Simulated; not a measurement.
Worked example: self-consistent single point of a (100) slab of ZnS (cut from a parent of space group no. 186; 12 atoms in the cell) in the unnamed code.

Level of theory: PBEsol, default PAW files made with PBE (plane waves; the unnamed code).

```
CELL_PARAMETERS angstrom
      3.80090     0.00000     0.00000
      0.00000     6.22870     0.00000
      0.00000     0.00000    21.68061
ATOMIC_POSITIONS crystal
  Zn 0.25000 0.00000 0.32287
  Zn 0.75000 0.50000 0.37348
  S  0.25000 0.37500 0.32287
  S  0.75000 0.87500 0.37348
  Zn 0.75000 0.00000 0.47470
  Zn 0.25000 0.50000 0.52530
  S  0.75000 0.37500 0.47470
  S  0.25000 0.87500 0.52530
  Zn 0.25000 0.00000 0.62652
  Zn 0.75000 0.50000 0.67713
  S  0.25000 0.37500 0.62652
  S  0.75000 0.87500 0.67713
```

Reference input (self-consistent single point, DFT, PBEsol, plane waves, default PAW files made with PBE): basis.ecutwfc = 420 eV; kpoints.mp_grid.grid = 5 3 1; hamiltonian.xc = pbesol; hamiltonian.pseudopotentials = {kind: paw} (the program's default PAW files); scf.occupations.method = fermi_dirac; scf.occupations.width = 0.02 eV. This run's input differs from it in these lines:

Unnamed-code input:
```diff
@@ -22,3 +22,3 @@
 kpoints:
-  mp_grid: { grid: [5, 3, 1] }
+  mp_grid: { grid: [6, 4, 1] }
 hamiltonian:
```

Log, with long lists cut:

```
SCF iter   1: F=—  HF=-25002.098122 eV  |F-HF|=—  |Δ(HF+E_count)|=         —  Δρ=3.43e-3  dr2=7.93e-2  ethr=1.77e-3  ⟨swp⟩=9.7  Hψ=3989  notcnv=0  defer=12
all-band conjugate gradients solve this SCF's bands
preconditioner: auto → Resta (q_TF=auto, 2.104 Å⁻¹)
SCF iter   2: F=—  HF=-25002.079040 eV  |F-HF|=—  |Δ(HF+E_count)|=   1.91e-2  Δρ=1.07e-3  dr2=9.76e-3  ethr=7.34e-5  ⟨swp⟩=2.8  Hψ=1499  notcnv=0  defer=54
   [... lines left out ...]
SCF iter   5: F=—  HF=-25002.077237 eV  |F-HF|=—  |Δ(HF+E_count)|=   9.58e-5  Δρ=5.42e-5  dr2=2.84e-5  ethr=1.99e-7  ⟨swp⟩=2.0  Hψ=1221  notcnv=0  defer=54
SCF iter   6: F=—  HF=-25002.077102 eV  |F-HF|=—  |Δ(HF+E_count)|=   1.34e-4  Δρ=2.84e-5  dr2=3.24e-6  ethr=2.63e-8  ⟨swp⟩=2.0  Hψ=1343  notcnv=0  defer=54
SCF iter   7: F=—  HF=-25002.077105 eV  |F-HF|=—  |Δ(HF+E_count)|=   3.00e-6  Δρ=2.41e-5  dr2=1.77e-6  ethr=3.00e-9  ⟨swp⟩=2.0  Hψ=1384  notcnv=0  defer=54
SCF iter   8: F=-25002.077105 eV  HF=-25002.077105 eV  |F-HF|=3.36e-8  |Δ(HF+E_count)|=   3.41e-7  Δρ=3.44e-6  dr2=8.11e-8  ethr=9.26e-11  ⟨swp⟩=13.2  Hψ=4369  notcnv=0
SCF 1 converged in 8 iterations: F = -25002.077105 eV  dr2 = 8.11e-8
Free energy (F): -25002.077105 eV
Internal energy: -25002.077105 eV  (E = F + TS)
E sigma→0 (E₀):  -25002.077105 eV
Fermi energy:    0.569967 eV
--- Forces (eV/Å), atoms counted from 1 ---
  atom   1  Zn     0.00000000     1.11335399     1.32245708
  atom   2  Zn    -0.00000000    -0.54541635    -0.36880359
  atom   3  S     -0.00000000    -0.35788386    -0.27622182
  atom   4  S     -0.00000000    -0.34275299    -0.88809075
  atom   5  Zn     0.00000000     0.14284632     0.26209382
  atom   6  Zn     0.00000000     0.14284632    -0.26209382
  atom   7  S      0.00000000    -0.01013757     0.38830382
  atom   8  S      0.00000000    -0.01013757    -0.38830382
  atom   9  Zn    -0.00000000    -0.54541635     0.36880359
   [... lines left out ...]
  atom  12  S     -0.00000000    -0.35788386     0.27622182
--- Stress (GPa, compression-positive) ---
       -1.027233      -0.000000      -0.000000
       -0.000000      -1.830363      -0.000000
       -0.000000      -0.000000      -0.578587
  P = ⅓ Tr σ = -1.1454 GPa (-11.454 kbar)
  The stress holds the Pulay correction. Without it, at fixed plane waves, as pw.x and ABINIT print it: P = -1.1722 GPa
```

The run converged in 8 iterations. Against the reference run the free energy goes down by 1.4 meV/atom, the largest force hardly changes (1.731 to 1.729 eV/Å) and the gap on the mesh moves little (1.308 to 1.310 eV).

The starting cell has typed, rounded lattice constants, without a prior relaxation at this level. The slab is cut from that crystal, and its faces are unrelaxed. Its lattice was rescaled by up to half a per cent. Spin polarisation is off, though cut faces can carry moments; a gap of a slab can lie between surface states. Forces in this geometry exceed 1 eV/Å.
